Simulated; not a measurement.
LaAlO₃ under load (the cubic perovskite without octahedral tilts, strained to space group R-3m; the room-temperature phase is tilted, R-3c), the program with PBEsol with spin-orbit coupling, rigid bands. Condition of this run: uniaxial stress along [111] of 1 GPa (compression positive) (the target of the relaxation). Band gap 3.44 eV, N_c = 2.01e19 cm⁻³ and N_v = 3.84e20 cm⁻³ at 300 K, conductivity masses of 0.566 mₑ (electrons) and 1.57 mₑ (holes). Take k_BT = 0.02585 eV.

Task: Find the intrinsic carrier density and the intrinsic Fermi level.

Result: n_i = √(N_c N_v) exp(−E_g/2k_BT) = 8.79e19 × exp(−66.53) = 1.1e-9 cm⁻³. The level lies (k_BT/2) ln(N_v/N_c) = 38 meV from mid-gap (positive towards the conduction band). Each 0.1 eV added to the gap lowers n_i by a factor of 6.9.

Task: A film of it is 3 nm thick. Estimate the confinement energies in an infinite well.

Result: ħ²π²/(2m t²) = 0.376 eV·nm²/(m/mₑ × t²) gives 73.8 meV for electrons and 26.6 meV for holes, so the gap would widen to about 3.54 eV. Finite barriers and nonparabolic bands lower this, and with several valleys or bands the heaviest mass along the normal sets the lowest level, not this average.

Task: What thermal injection velocity √(2k_BT/πm) limits a ballistic channel?

Result: 7.15e6 cm/s for electrons and 4.29e6 cm/s for holes, a ratio of √(m_h/m_e) = 1.67, for dilute carriers.

Rigid bands with the computed gap, which PBEsol makes too small, so the real intrinsic density is far lower; masses take one relaxation time for all states.
